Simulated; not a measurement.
We look at the formation energy of AlNi3 (Cu3Au type, Pm-3m) from the elements. Reaction: 3 Ni (fcc) + Al (fcc) → AlNi3 (Cu3Au type). A negative value means that the right-hand side lies lower. The value is per atom of the solid.

Ni (fcc, Fm-3m), 1 atom in the cell; spin state with PBE: net moment 0.6 μB a cell, k-point mesh 30×30×30 on the run's own vectors. Conventional cell: a = b = c = 3.521 Å, α = β = γ = 90.00°.

Al (fcc, Fm-3m), 1 atom in the cell, k-point mesh 26×26×26 on the run's own vectors. Conventional cell: a = 4.0410 Å, b = 4.0410 Å, c = 4.0410 Å, α = 90.00°, β = 90.00°, γ = 90.00°.

AlNi3 (Cu3Au type, Pm-3m), 4 atoms in the cell; spin state with PBE: parallel moments, net moment 0.4 μB a cell, k-point mesh 14×14×14 on the run's own vectors.
```
AlNi3
1.0
    3.56707     0.00000     0.00000
    0.00000     3.56707     0.00000
    0.00000     0.00000     3.56707
Al Ni
1 3
Direct
  0.00000   0.00000   0.00000
  0.00000   0.50000   0.50000
  0.50000   0.00000   0.50000
  0.50000   0.50000   0.00000
```

Computed with an electronic-structure code (plane waves, PAW), its PAW set soft_1, cutoff 420 eV, 500 eV for r2SCAN. The structures are at rest with PBE; other levels are single points on them. Neutral cells; Fermi-Dirac smearing of at most 0.10 eV in the solids, energies taken to zero width. The lattices are those relaxed with PBE, so at other levels the solids can be strained, which adds to the spread. A dispersion term (D3(BJ), or D4 for r2SCAN) was computed beside these levels and is taken off wherever the name lacks it. No zero-point or thermal terms. Spin states are those reached from the starting moments, not proven ground states. The state moves with the level: AlNi3 (Cu3Au type) has a net moment of 0.9 μB with r2SCAN and 0.4 μB with PBE. Small moments in a metal shrink under a smearing of 0.1 eV, so the spin state is less sure. Where moments are parallel, another order may lie lower.

What is the computed value (PBE)?

-0.43 eV/atom, for 3 Ni (fcc) + Al (fcc) → AlNi3 (Cu3Au type).

What do the other levels give, and how wide is the spread?


| Level | value (eV/atom) | less PBE |
|---|---|---|
| r2SCAN | -0.42 | 0.01 |

The levels shown span only 0.01 eV/atom, too little to tell them apart.

The program is a first-principles code.
